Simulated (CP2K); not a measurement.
# A short convergence ladder for Cs (Im-3m, 1 atom in the cell)

```
Cs
1.0
    5.25634     0.00000     0.00000
   -1.75211     4.95573     0.00000
   -1.75211    -2.47786     4.29178
Cs
1
Direct
  0.00000   0.00000   0.00000
```

Base method: PBEsol, GPW, DZVP-MOLOPT-SR-GTH basis, GTH-PBE potentials (GTH_POTENTIALS) in CP2K 2026.2.

Base settings: CUTOFF = 500 Ry; REL_CUTOFF = 50 Ry; SMEAR/METHOD = GAUSSIAN; SIGMA = 0.1 eV; KPOINTS/SCHEME = MONKHORST-PACK 4 4 4; GAMMA_CENTERED = T; XC_FUNCTIONAL = PBE:PBESOL; Cs/BASIS_SET = DZVP-MOLOPT-SR-GTH-q9; Cs/POTENTIAL = GTH-PBE-q9; METHOD = GPW.

Core times come from one kind of shared machine, to one figure; runs under 30 s give none.

**The size of a vacancy's supercell**

On Cs (Im-3m, 2 atoms in the cell), and larger cells.

Steps: 2 x 1 x 1 supercell, one Cs atom taken out, nothing relaxed; 2 x 2 x 1 supercell, one Cs atom taken out, nothing relaxed; and so on, with the mesh thinned in proportion.

Only quantities that move along the ladder and can be compared are tabulated.

| atoms | unrelaxed vacancy energy (eV) | core time / last (rough) |
|---|---|---|
| 2 | 0.160 | 0.3 |
| 4 | 0.272 | 0.5 |
| 8 | 0.314 | 1 |

Smallest size that holds the unrelaxed vacancy energy within 0.1 eV of the last step, with all finer ones: 4; the step before is off by 0.15 eV. The last step is itself a very small cell and isn't shown to be converged, so this doesn't make 4 atoms enough for an isolated vacancy: with 2 atoms the vacancies and their images form sheets of nearest neighbours, with 4 atoms rows.

On the base run: the starting cell has typed, rounded lattice constants, without a prior relaxation at this level. Its lattice was rescaled by up to half a per cent. Values carry the incompleteness of an atom-centred basis. The potentials were made for another functional than the one used.

Left out of this page: 2 runs of the series stopped by limits of time or memory.
